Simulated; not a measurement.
Base system: PbTe in the rock salt structure (space group Fm-3m, No. 225; a = 6.569 Å). Axes: x, y, z lie along the cube axes.

Structures relaxed with PBE (plane waves to 420 eV, PAW, no spin-orbit coupling).

Base:

Simulated powder pattern, Co Kα, λ = 1.79026 Å (kinematic, ideal powder, no thermal factors, no anomalous dispersion; the 8 strongest lines at most, above 2 %, up to 2θ = 90°):

```
2θ (°)  I/Imax (%)    hkl
------  ----------  -----
27.30           11  (111)
31.63          100  (200)
45.34           77  (220)
53.73          6.3  (311)
56.33           28  (222)
66.05           13  (400)
75.09           37  (420)
83.75           29  (422)
```

One thing is altered: compressive biaxial strain of 2.08 % in the plane normal to [111], as in epitaxy on a mismatched substrate; the out-of-plane cell vector and the atoms relax.

Predict the new powder pattern.


Simulated powder pattern, Co Kα, λ = 1.79026 Å (kinematic, ideal powder, no thermal factors, no anomalous dispersion; the 8 strongest lines at most, above 2 %, up to 2θ = 90°):

```csv
2θ (°),d (Å),I/Imax (%),hkl
31.87,3.260,100,(200)
45.03,2.338,40,(220)
46.35,2.274,37,(2 0 -2)
57.36,1.865,20,(2 2 -2)
66.61,1.630,13,(400)
74.77,1.474,19,(420)
76.73,1.442,18,(4 0 -2)
85.00,1.325,14,(4 2 -2)
```

The indices refer to the base's conventional cell; one index is shown for lines that coincide. The space group is now R-3m (No. 166).

Stability against distortions was not tested.

The program is a quantum-chemistry and plane-wave code.
